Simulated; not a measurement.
We consider cubic perovskite BaHfO3, described by PBEsol (plane waves, PAW).

Run with plane-wave cutoff 520 eV, 8×8×8 k mesh, Fermi–Dirac smearing 0.01 eV, scalar-relativistic PAW data made under PBE.

Properties against volume:

```tsv
V (Å³/atom)	P (GPa)	direct gap at Γ (eV)
13.512	12.01	3.661
13.799	7.57	3.668
14.087	3.58	3.670
14.374	0.00	3.667
14.662	-3.21	3.660
14.949	-6.09	3.649
15.237	-8.67	3.635
```

The fundamental gap (3.58 eV at the equilibrium volume, with added k points) lies elsewhere than Γ–Γ.

Note: the relaxation could not lower the start's symmetry, so the cell can be a saddle point above a distorted one.

Spin–orbit coupling is not included.

The program is a first-principles code.
